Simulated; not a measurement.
System: cubic perovskite PbTiO3 (cubic high-temperature phase). Method: PBE+SOC (PAW).

Run with plane-wave cutoff 520 eV, 8×8×8 k mesh, Fermi–Dirac smearing 0.01 eV, PAW data made under PBE.

The volume scan:

```csv
V (Å³/atom),E − E_lowest (meV/atom),P (GPa)
11.729,27.10,12.27
11.978,11.59,7.73
12.228,2.79,3.65
12.478,0.00,0.00
12.727,2.59,-3.27
12.977,10.01,-6.20
13.226,21.76,-8.83
```

Task: What bulk modulus B0 and pressure derivative B′ does a third-order Birch–Murnaghan fit give?

Result: V0 = 12.478 Å³/atom, B0 = 173 GPa, B′ = 4.5 (fit to the energies at full precision).

Measured, for comparison: equilibrium volume per atom 12.14 Å³/atom (0 K, cubic phase extrapolated to 0 K; as tabulated in Bilc et al. (2008), arXiv:0805.0753). Computed (rounded) less measured: equilibrium volume per atom +2.8 %.

Note: the relaxation could not lower the start's symmetry, so the cell can be a saddle point above a distorted one.

The computed numbers hold no vibrational or temperature effects.
